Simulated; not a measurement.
Base system: a 16-atom supercell of TiAl (space group P4/mmm, No. 123; a = 2.813 Å, c = 4.058 Å) at its relaxed geometry.

Calculations: unnamed code, r2SCAN, PAW, cutoff 500 eV, no SOC.

Base values:

| Item | Result |
|---|---|
| Pressure | 0.0 GPa |
| Mean distance from the defect site to its four nearest host atoms (Al, in the same layer) | 2.81 Å |

The change: a neutral Ti on a Al site (antisite), atoms relaxed at fixed cell, starting from a slightly rattled geometry.

Problem. Predict the new pressure, largest displacement of a host atom from its site in the perfect cell and mean distance from the defect site to the same four Al atoms.

Solution. The pressure goes from zero to 1.3 GPa; the largest displacement of a host atom from its site in the perfect cell is 0.07 Å; the mean distance from the defect site to the same four Al atoms rises by 0.044 Å to 2.86 Å. The eight Ti neighbours, slightly farther away than these Al atoms in the perfect cell, move inwards to 2.78 Å and are now the nearest.

In so small a cell the defect repeats every few ångströms: this is an ordered compound, not a dilute defect. The final runs are not spin-polarised. The defect cell is not spin-polarised.
